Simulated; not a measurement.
```yaml
crystal:
  lattice:
    - [10.23781, 0.00000, -0.86858]
    - [0.00000, 4.69164, 0.00000]
    - [0.48531, 0.00000, 5.68688]
  atoms:
    - { symbol: Ti, position: [0.12805, 0.48184, 0.67369] }
    - { symbol: Sn, position: [0.62566, 0.49383, 0.66545] }
    - { symbol: Ti, position: [0.37195, 0.51816, 0.32631] }
    - { symbol: Sn, position: [0.87435, 0.50616, 0.33456] }
    - { symbol: Sn, position: [0.37434, 0.99383, 0.83455] }
    - { symbol: Ti, position: [0.87195, 0.98184, 0.82631] }
    - { symbol: Sn, position: [0.12565, 0.00616, 0.16544] }
    - { symbol: Ti, position: [0.62805, 0.01816, 0.17369] }
    - { symbol: O, position: [0.03943, 0.24083, 0.88031] }
    - { symbol: O, position: [0.54387, 0.21225, 0.89326] }
    - { symbol: O, position: [0.46057, 0.75918, 0.11969] }
    - { symbol: O, position: [0.95612, 0.78775, 0.10674] }
    - { symbol: O, position: [0.45613, 0.71225, 0.60674] }
    - { symbol: O, position: [0.96057, 0.74083, 0.61969] }
    - { symbol: O, position: [0.04388, 0.28775, 0.39326] }
    - { symbol: O, position: [0.53943, 0.25918, 0.38031] }
    - { symbol: O, position: [0.20395, 0.76280, 0.88042] }
    - { symbol: O, position: [0.71807, 0.77656, 0.88695] }
    - { symbol: O, position: [0.29605, 0.23720, 0.11958] }
    - { symbol: O, position: [0.78193, 0.22345, 0.11304] }
    - { symbol: O, position: [0.28193, 0.27656, 0.61305] }
    - { symbol: O, position: [0.79605, 0.26280, 0.61958] }
    - { symbol: O, position: [0.21807, 0.72345, 0.38696] }
    - { symbol: O, position: [0.70395, 0.73720, 0.38042] }
```

All values below come from PBE (plane waves to 420 eV, PAW). No spin–orbit coupling; the runs are not spin-polarised. Its k-point mesh 2×4×4, Fermi–Dirac width 0.01 eV.

Give the composition and order of this alloy cell, and its volume, bond lengths and gap.

A 24-atom cell of (Ti,Sn)O2 started in the monoclinic (baddeleyite) structure, site fractions Ti 0.500, Sn 0.500, short-range order -0.43 among the nearest metal sites of the starting structure, before relaxation changed the neighbours (0 is random, a negative value favours unlike neighbours), space group P2_1/c at the end, an ordered arrangement that its symmetry holds, its cell sheared by up to 10° against the end member's.
- volume per atom = 11.46 Å³
- O–Ti bonds (within 1.22 times the sum of covalent radii) = 2.008 Å on average, from 1.870 to 2.195 (24)
- O–Sn bonds (within 1.22 times the sum of covalent radii) = 2.087 Å on average, from 2.035 to 2.156 (24)
- check of the structure type = not passed: over a tenth of the atoms count other neighbours than the ideal type within 1.2 times their shortest bond (scaled by covalent radii), so no mixing enthalpy is given
- PBE gap over the mesh and listed points off it = 2.34 eV
